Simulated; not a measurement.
Base system: CsPbCl3 in the cubic perovskite structure (space group Pm-3m, No. 221; a = 5.521 Å). Axes: x, y, z lie along the cube axes.

Calculations: LDA/PAW, no SOC.

The change: tensile biaxial strain of 2.00 % in the plane normal to [111], as in epitaxy on a mismatched substrate; the out-of-plane cell vector and the atoms relax.

Q: How does this affect the electron mass and out-of-plane strain?

A: The electron mass amounts to 0.16 mₑ out of plane, 0.30 mₑ in plane (at R); the out-of-plane strain is -2.96 %.

Spin-orbit coupling, missing from these runs, strongly splits the Pb 6p states at the conduction-band edge, so the electron masses and their anisotropy hold only for the scalar-relativistic bands and not for the real material. The levels and masses belong to the bands next to the band gap. Effective masses come from finite differences of ±0.01 Å⁻¹. Stability against distortions was not tested. Many cubic perovskites are stable only at high temperature; tilts and polar distortions were not tested. This is not the structure that CsPbCl3 has at room temperature and ambient pressure.
